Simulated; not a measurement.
Given:

End structure of the (113) surface of silicon, 1 pair of surface atoms bonded, F on every dangling bond (bottom of the slab: built like the top, H on every dangling bond, free):

```xyz
44
Lattice="7.7357 0.0000 0.0000 1.9339 6.4141 0.0000 0.0000 0.0000 33.0000" Properties=species:S:1:pos:R:3 pbc="T T T"
Si     0.7099     0.0637     9.7499
Si     3.1309     0.0308     9.7312
Si     3.7945     2.2833    10.0352
Si     7.8116     2.3273    10.0495
Si     1.9505     2.9989    11.3104
Si     5.7904     2.8446    11.1942
Si     5.7376     5.1957    11.6327
Si     1.9900     5.3059    11.7021
Si     3.8916     5.8176    12.9881
Si     7.7091     5.8429    12.8292
Si     5.7919     1.7478    13.2891
Si     1.9454     1.7554    13.3340
Si     3.8814     2.3338    14.5573
Si     7.7236     2.3287    14.5433
Si     7.7315     4.6756    14.9219
Si     3.8710     4.6496    15.0139
Si     5.8018     5.2479    16.2015
Si     1.9339     5.2479    16.2015
Si     7.7357     1.1662    16.6138
Si     3.8679     1.1662    16.6138
Si     5.8060     1.7377    17.8894
Si     1.9308     1.7612    17.8100
Si     1.9146     4.0798    18.2564
Si     5.8195     4.0834    18.2681
Si     7.7436     4.6709    19.5288
Si     3.8582     4.6681    19.4608
Si     1.9126     0.5927    19.8419
Si     5.8260     0.5764    19.9824
Si     7.7913     1.2093    21.1852
Si     3.8196     1.1138    21.1219
Si     3.8517     3.4364    21.4867
Si     7.7458     3.5624    21.6232
Si     2.0031     4.1329    22.7791
Si     5.7292     4.0921    22.7663
Si     3.1697    -0.0457    23.0928
Si     0.7224    -0.0162    23.1123
H      2.0981     5.8730     8.4872
H      5.5666     5.8619     8.4403
H      3.7814     3.0051     8.7141
H      7.8240     3.0546     8.7320
F      2.0047     3.3156    24.1855
F      5.7289     3.2879    24.1758
F      3.7821     0.5872    24.4487
F      0.1538     0.6088    24.4907
```

Slab: 44 atoms, 16.5 Å thick at the start with caps and adatoms; k 4x5x1, smearing 0.025 eV, dipole-corrected; single point; no symmetry held, on the structure that PBE left; no spin, no spin-orbit, no U. It is one candidate, not shown to be the stable structure of the face.

Q: What is the computed gap of the slab on its k-mesh (r2SCAN, at the PBE geometry)?

A: 1.18 eV

Q: Predict the highest filled level below the top vacuum level from r2SCAN, at the PBE geometry.

A: 6.66 eV
